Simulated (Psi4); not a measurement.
Psi4 1.11, MP2/cc-pvtz, freeze_core True: a series of growing systems, each on 32 threads, fitted integrals in core.

```
Item                                             Result
-----------------------  ------------------------------
task                                             energy
method                                              mp2
basis                                           cc-pvtz
memory                                            64 GB
freeze_core                                        true
scf_type                                   df (default)
guess                    auto, which took SAD (default)
diis_max_vecs                              10 (default)
scf_initial_accelerator                 adiis (default)
e_convergence                           1e-08 (default)
d_convergence                           1e-08 (default)
```

Machine: one whole node, Intel Xeon 6 (Granite Rapids), 96 cores on 1 socket, 2 hardware threads a core, 3 L3 cache groups, 3 NUMA nodes.

Times are wall-clock medians of two to five runs, from launch to exit, with nothing else on the machine. Processes are pinned to neighbouring cores unless said otherwise. Build: conda-forge: OpenMP (LLVM), MKL, Libint2. Other compilers and libraries give other times. Scratch files lie in a memory file system.

Measured:

| system | basis functions | SCF iterations | wall time | peak memory |
|---|---|---|---|---|
| cluster of 4 water molecules, 12 atoms | 232 | 11 | 2.68 s | 1.2 GiB |
| cluster of 8 water molecules, 24 atoms | 464 | 11 | 8.51 s | 3.5 GiB |
| cluster of 12 water molecules, 36 atoms | 696 | 11 | 22.2 s | 9.8 GiB |

Still to run:

```tsv
system	basis functions
cluster of 16 water molecules, 48 atoms	928
```

### Question
Estimate time and memory of the remaining systems.

### Answer
The two largest measured give a power of ln(22.2/8.51) / ln(36/24) = 2.36 in the count of atoms; the table sets what it predicts beside the runs.

```tsv
system	time by that power	SCF iterations	wall time	peak memory
cluster of 16 water molecules, 48 atoms	44 s	11	48.3 s	20 GiB
```

From the smallest system to the largest the time grows as the power 2.1 of the count of atoms; from step to step the powers are 1.7, 2.4, 2.7. In the smallest, launch, exit and the like take 1.1 s of the 2.7 s. The largest part is start, exit and steps without a timer (43 %) in the smallest system and the correlated step (52 %) in the largest.
